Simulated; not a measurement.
Start of a relaxation of (ScN)6/(ZrN)6 rock salt (001) superlattice on ZrN:

```yaml
crystal:
  lattice:
    - [3.25033, 0.00000, 0.00000]
    - [0.00000, 3.25033, 0.00000]
    - [0.00000, 0.00000, 27.14324]
  atoms:
    - { symbol: Sc, position: [0.00000, 0.00000, 0.00000] }
    - { symbol: N, position: [0.50000, 0.50000, 0.00000] }
    - { symbol: Sc, position: [0.50000, 0.50000, 0.08208] }
    - { symbol: N, position: [0.00000, 0.00000, 0.08208] }
    - { symbol: Sc, position: [0.00000, 0.00000, 0.16417] }
    - { symbol: N, position: [0.50000, 0.50000, 0.16417] }
    - { symbol: Sc, position: [0.50000, 0.50000, 0.24625] }
    - { symbol: N, position: [0.00000, 0.00000, 0.24625] }
    - { symbol: Sc, position: [0.00000, 0.00000, 0.32833] }
    - { symbol: N, position: [0.50000, 0.50000, 0.32833] }
    - { symbol: Sc, position: [0.50000, 0.50000, 0.41041] }
    - { symbol: N, position: [0.00000, 0.00000, 0.41041] }
    - { symbol: Zr, position: [0.00000, 0.00000, 0.49375] }
    - { symbol: N, position: [0.50000, 0.50000, 0.49375] }
    - { symbol: Zr, position: [0.50000, 0.50000, 0.57833] }
    - { symbol: N, position: [0.00000, 0.00000, 0.57833] }
    - { symbol: Zr, position: [0.00000, 0.00000, 0.66292] }
    - { symbol: N, position: [0.50000, 0.50000, 0.66292] }
    - { symbol: Zr, position: [0.50000, 0.50000, 0.74750] }
    - { symbol: N, position: [0.00000, 0.00000, 0.74750] }
    - { symbol: Zr, position: [0.00000, 0.00000, 0.83208] }
    - { symbol: N, position: [0.50000, 0.50000, 0.83208] }
    - { symbol: Zr, position: [0.50000, 0.50000, 0.91667] }
    - { symbol: N, position: [0.00000, 0.00000, 0.91667] }
```

All values below come from PBE (plane waves to 420 eV, PAW). No spin–orbit coupling. Its k-point mesh 11×11×2, Fermi–Dirac width 0.05 eV.

Held fixed: cell quantities a, b, angles; free forces relaxed under 0.02 eV/Å.

Question: What does it relax into, and how much energy is released?

Answer: The energy falls by 0.061 eV, and the end has space group P4/nmm, which the start had and the run cannot lower.

```yaml
crystal:
  lattice:
    - [3.25033, 0.00000, 0.00000]
    - [0.00000, 3.25033, 0.00000]
    - [0.00000, 0.00000, 27.18291]
  atoms:
    - { symbol: Sc, position: [0.00000, 0.00000, 0.00153] }
    - { symbol: N, position: [0.50000, 0.50000, 0.99888] }
    - { symbol: Sc, position: [0.50000, 0.50000, 0.08302] }
    - { symbol: N, position: [0.00000, 0.00000, 0.08160] }
    - { symbol: Sc, position: [0.00000, 0.00000, 0.16449] }
    - { symbol: N, position: [0.50000, 0.50000, 0.16401] }
    - { symbol: Sc, position: [0.50000, 0.50000, 0.24593] }
    - { symbol: N, position: [0.00000, 0.00000, 0.24640] }
    - { symbol: Sc, position: [0.00000, 0.00000, 0.32740] }
    - { symbol: N, position: [0.50000, 0.50000, 0.32881] }
    - { symbol: Sc, position: [0.50000, 0.50000, 0.40889] }
    - { symbol: N, position: [0.00000, 0.00000, 0.41154] }
    - { symbol: Zr, position: [0.00000, 0.00000, 0.49296] }
    - { symbol: N, position: [0.50000, 0.50000, 0.49310] }
    - { symbol: Zr, position: [0.50000, 0.50000, 0.57867] }
    - { symbol: N, position: [0.00000, 0.00000, 0.57808] }
    - { symbol: Zr, position: [0.00000, 0.00000, 0.66255] }
    - { symbol: N, position: [0.50000, 0.50000, 0.66335] }
    - { symbol: Zr, position: [0.50000, 0.50000, 0.74786] }
    - { symbol: N, position: [0.00000, 0.00000, 0.74706] }
    - { symbol: Zr, position: [0.00000, 0.00000, 0.83175] }
    - { symbol: N, position: [0.50000, 0.50000, 0.83233] }
    - { symbol: Zr, position: [0.50000, 0.50000, 0.91745] }
    - { symbol: N, position: [0.00000, 0.00000, 0.91732] }
```
